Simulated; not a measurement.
Starting structure for the (10-12) surface of WC-type MoN in its 1x1 cell (cut with top plane N, bottom plane Mo), outermost plane spacing 0.82 Å in the ideal cut (one of several cuts of this face).

```
CELL_PARAMETERS angstrom
      2.87158     0.00000     0.00000
      0.00000     5.73269     0.00000
      0.00000     0.00000    27.00000
ATOMIC_POSITIONS crystal
  Mo 0.50000 0.62363 0.30153
  N  0.00000 0.87271 0.33207
  Mo 0.00000 0.24726 0.34733
  N  0.50000 0.49634 0.37787
  Mo 0.50000 0.87089 0.39313
  N  0.00000 0.11997 0.42367
  Mo 0.00000 0.49451 0.43893
  N  0.50000 0.74360 0.46947
  Mo 0.50000 0.11814 0.48473
  N  0.00000 0.36723 0.51527
  Mo 0.00000 0.74177 0.53053
  N  0.50000 0.99086 0.56107
  Mo 0.50000 0.36540 0.57633
  N  0.00000 0.61448 0.60687
  Mo 0.00000 0.98903 0.62213
  N  0.50000 0.23811 0.65267
  Mo 0.50000 0.61266 0.66793
  N  0.00000 0.86174 0.69847
```

Calculation: PBE (plane waves to 420 eV, PAW).

Model: 18-atom slab, Mo9N9, 10.7 Å thick at the start, 13x7x1 mesh, Fermi-Dirac 0.1 eV, dipole correction, all atoms relaxed; held to the start's symmetry, so lower structures may exist; no spin, no spin-orbit, no U.

Which atoms move most when this structure relaxes, how far, and what energy is gained?

the energy falls by 1.70 eV. Moves over a fifth of the largest (Å, atoms counted from 1):

```tsv
atom	Δx	Δy	Δz
N18	0.00	-0.29	-0.25
Mo1	0.00	0.02	0.23
N2	0.00	0.14	0.08
N16	0.00	0.01	-0.14
Mo17	0.00	-0.03	-0.10
Mo15	0.00	0.04	0.08
```

Path of the relaxation:

| step | E − E_final (eV) | largest force component (eV/Å) |
|---|---|---|
| 1 | 1.699 | 3.751 |
| 2 | 0.322 | 1.598 |
| 3 | 0.037 | 0.508 |
| 5 | 0.001 | 0.065 |
| 6 | 0.000 | 0.020 |
| 7 | 0.000 | 0.007 |
